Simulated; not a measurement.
Cost and result by functional for the adsorption energy of H (against half an H2 molecule; positive is unbound) on the unreconstructed (0001) surface of Ti2AlC (top plane Al), one in a 2x2 cell, started at the site 'bridge Al-Al (span 3.1 Å)', in the program (plane waves, PAW). Single points on the PBE structure, on one kind of machine; costs are rough ratios of the slab run's core time (references not counted) to the cheapest single point. r2SCAN's cost holds its higher cutoff (500 against 420 eV). The yardstick is r2SCAN, the highest level run here, not a measurement. No spin polarisation.

| functional | relative cost | adsorption energy (eV) | less r2SCAN (eV) |
|---|---|---|---|
| RPBE | 1 | 0.36 | 0.10 |
| r2SCAN | 2 | 0.26 | 0.00 |
| PBE (the relaxed run's value) | – | 0.27 | 0.00 |

RPBE lies 0.10 eV above r2SCAN, while PBE's value agrees with r2SCAN's to within 0.01 eV (differences are taken before rounding). Closeness to the yardstick is no proof of accuracy.

The program is a first-principles code.
